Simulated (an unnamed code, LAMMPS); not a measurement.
## Random Si-Ge alloy, 4x4x4 cubic cells, lattice parameter by Vegard's rule

Cell 22.26 × 22.26 × 22.26 Å, Si345Ge167, 512 atoms. Prepared with Tersoff's 1989 multicomponent potential (SiCGe.tersoff) (LAMMPS): minimisation of the atoms in this fixed cell, which is stretched for the potential (pressure -2.8 GPa). 

That structure was relaxed on in the same fixed cell with PBE, support functions at accuracy medium on the grid of 370 eV (unnamed code). Basis: localised support functions (accuracy medium) on a full density matrix. k-points: zone centre alone; occupations: Fermi-Dirac, 0.020 eV; spin polarisation not allowed. Scalar-relativistic, no spin-orbit coupling.

Q: What does DFT change in the classical structure?

A: The energy falls by 0.5 meV an atom over 3 steps; atoms move by 0.014 Å root mean square, 0.04 Å at most.
```csv
quantity,classical minimum,after DFT steps
4-fold atoms (%),100.0,100.0
spread of bond angles (°),1.0,1.2
```
